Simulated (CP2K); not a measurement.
CP2K 2026.2, DFT, PBE, Gaussian and plane waves, DZVP-MOLOPT bases, GTH-PBE potentials: AgSbTe2 (from the phase in space group 166, mp-12360), 4 atoms. Basis and mesh were picked for this test and aren't claimed converged.

| Quantity | Value |
|---|---|
| cell | 7.41, 7.41, 7.41 Å; 34.4, 34.4, 34.4° |
| task | scf |
| basis | Ag=DZVP-MOLOPT-SR-GTH-q11 Sb=DZVP-MOLOPT-SR-GTH-q5 Te=DZVP-MOLOPT-SR-GTH-q6 |
| GLOBAL/RUN_TYPE | ENERGY_FORCE |
| GLOBAL/PRINT_LEVEL | LOW |
| QS/METHOD | GPW |
| QS/EPS_DEFAULT | 1e-12 |
| MGRID/CUTOFF | 400 Ry |
| MGRID/REL_CUTOFF | 50 Ry |
| SCF/SCF_GUESS | ATOMIC |
| SCF/EPS_SCF | 1e-06 |
| SCF/MAX_SCF | 150 |
| SCF/DIAGONALIZATION/ALGORITHM | STANDARD |
| SCF/ADDED_MOS | 6 |
| SCF/SMEAR/METHOD | FERMI_DIRAC |
| SCF/SMEAR/ELECTRONIC_TEMPERATURE | [K] 300 |
| KPOINTS/SCHEME | MONKHORST-PACK 4 4 4 |
| KPOINTS/GAMMA_CENTERED | T |
| GLOBAL/PREFERRED_DIAG_LIBRARY | ELPA (default) |
| MGRID/NGRIDS | 4 (default) |
| basis functions | 64 |

Settings of this run: SCF/MIXING/METHOD = KERKER_MIXING, SCF/MIXING/ALPHA = 0.4, SCF/MIXING/NBUFFER = 8, SCF/MIXING/BETA = 0.5, SCF/MIXING/NMIXING = 2; 2 ranks.

```
step        method  convergence  change of energy (Ha)
----  ------------  -----------  ---------------------
1      NoMix/Diag.   0.40440278              -5.90E+01
2     Kerker/Diag.   0.15624381              -4.01E-01
3     Kerker/Diag.   0.01660998               4.06E-01
4     Kerker/Diag.   0.00395507               6.52E-02
5     Kerker/Diag.   0.00165717               3.45E-02
6     Kerker/Diag.   0.00092966               1.83E-02
7     Kerker/Diag.   0.00053429               1.05E-02
8     Kerker/Diag.   0.00030902               6.14E-03
9     Kerker/Diag.   0.00017880               3.62E-03
10    Kerker/Diag.   0.00010331               2.15E-03
11    Kerker/Diag.   0.00005953               1.28E-03
12    Kerker/Diag.   0.00003508               7.62E-04
13    Kerker/Diag.   0.00002235               4.55E-04
14    Kerker/Diag.   0.00001424               2.72E-04
15    Kerker/Diag.   0.00000907               1.63E-04
16    Kerker/Diag.   0.00000578               9.72E-05
17    Kerker/Diag.   0.00000368               5.81E-05
18    Kerker/Diag.   0.00000235               3.47E-05
19    Kerker/Diag.   0.00000150               2.07E-05
20    Kerker/Diag.   0.00000096               1.23E-05
```

It converged after 20 SCF steps.

Which change of one setting makes this cycle converge in far fewer steps?

One answer among several that fit: SCF/MIXING/METHOD = BROYDEN_MIXING (11 SCF steps), all else kept. The first change moves the result by: energy under 0.001 meV/atom, forces (largest component) 0.0012 meV/Å. Counts are of single runs.
